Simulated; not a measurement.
Start from HgSe in the zinc blende structure (space group F-43m, No. 216).

```
CELL_PARAMETERS angstrom
      0.00000     3.09174     3.09174
      3.09174     0.00000     3.09174
      3.09174     3.09174     0.00000
ATOMIC_POSITIONS crystal
  Se 0.25000 0.25000 0.25000
  Hg 0.00000 0.00000 0.00000
```

Calculations: r2SCAN (PAW; 500 eV plane waves; without spin-orbit coupling).

Base values:

The pressure is 0.0 GPa and the band gap is zero.

The change: every lattice vector is stretched by 0.84 %, atoms relaxed at fixed cell.

Problem. How does this affect the pressure, energy relative to the base and band gap?

Solution. The pressure goes from zero to -1.2 GPa; the energy rises by 2.8 meV/atom; the band gap stays zero.

A case with no gap was solved on a k-mesh chosen for an insulator, which is coarse for it. With Hg present, leaving out spin-orbit coupling can change the band edges. The cells carry an imposed strain or load. No phonon test of stability was made. All final runs are without spin polarisation. The zero or small gap of HgSe can change with the level of theory.
